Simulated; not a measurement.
P-6m2 Ti2InB2: response to strain

The reference is Ti2InB2 (space group P-6m2, No. 187; a known layered boride, here with its computed relaxed cell).

```yaml
crystal:
  lattice:
    - [3.05568, 0.00000, 0.00000]
    - [-1.52784, 2.64630, 0.00000]
    - [0.00000, 0.00000, 7.82933]
  atoms:
    - { symbol: Ti, position: [0.33333, 0.66667, 0.69406] }
    - { symbol: Ti, position: [0.33333, 0.66667, 0.30594] }
    - { symbol: In, position: [0.00000, 0.00000, 0.00000] }
    - { symbol: B, position: [0.00000, 0.00000, 0.50000] }
    - { symbol: B, position: [0.66667, 0.33333, 0.50000] }
```

Cartesian axes are those of the cell as printed.

Strains are applied to the cell and any free atomic positions relax; under biaxial strain the out-of-plane vector relaxes too; under stress the whole cell relaxes.

The values are results of PBEsol, PAW, 420 eV (no SOC), not measurements.

Notes on the quantities. energy relative to the base: free energy F; pressure: mean of the normal stresses, compression positive.

```json
[
 {"variant": "base", "energy relative to the base": "0 meV/atom", "volume per atom": "12.66 Å³", "pressure": "0.0 GPa", "space group": "P-6m2 (No. 187)"},
 {"variant": "biaxial strain −2.47 %, plane normal [001], relaxed out of plane", "energy relative to the base": "–", "volume per atom": "12.18 Å³", "pressure": "7.5 GPa", "space group": "P-6m2 (No. 187)"},
 {"variant": "biaxial strain +1.81 %, plane normal [001], relaxed out of plane", "energy relative to the base": "–", "volume per atom": "13.02 Å³", "pressure": "-4.6 GPa", "space group": "P-6m2 (No. 187)"},
 {"variant": "uniaxial strain ε_xx = −3.01 %", "energy relative to the base": "+14 meV/atom", "volume per atom": "12.28 Å³", "pressure": "5.6 GPa", "space group": "Amm2 (No. 38)"},
 {"variant": "uniaxial strain ε_yy = +4.14 %", "energy relative to the base": "+23 meV/atom", "volume per atom": "13.19 Å³", "pressure": "-6.1 GPa", "space group": "Amm2 (No. 38)"},
 {"variant": "uniaxial strain ε_zz = −0.63 %", "energy relative to the base": "+0.5 meV/atom", "volume per atom": "12.58 Å³", "pressure": "0.9 GPa", "space group": "P-6m2 (No. 187)"},
 {"variant": "uniaxial strain ε_zz = −0.61 %", "energy relative to the base": "+0.4 meV/atom", "volume per atom": "12.58 Å³", "pressure": "0.9 GPa", "space group": "P-6m2 (No. 187)"},
 {"variant": "uniaxial stress, 0.5 GPa compression along z", "energy relative to the base": "0.0 meV/atom", "volume per atom": "12.65 Å³", "pressure": "–", "space group": "P-6m2 (No. 187)"},
 {"variant": "uniaxial stress, 3 GPa compression along z", "energy relative to the base": "+1.3 meV/atom", "volume per atom": "12.57 Å³", "pressure": "–", "space group": "P-6m2 (No. 187)"},
 {"variant": "tensor shear ε_xz = −1.30 %", "energy relative to the base": "+2.7 meV/atom", "volume per atom": "12.66 Å³", "pressure": "0.1 GPa", "space group": "C2 (No. 5)"}
]
```

Without a gap, meshes like the base's 17×17×6 leave anisotropic stresses uncertain by several tenths of a GPa, and small strain energies with them. Beyond what the load breaks, stability against distortions was not tested. All final runs are without spin polarisation. An odd electron count without spin: Ti2InB2.
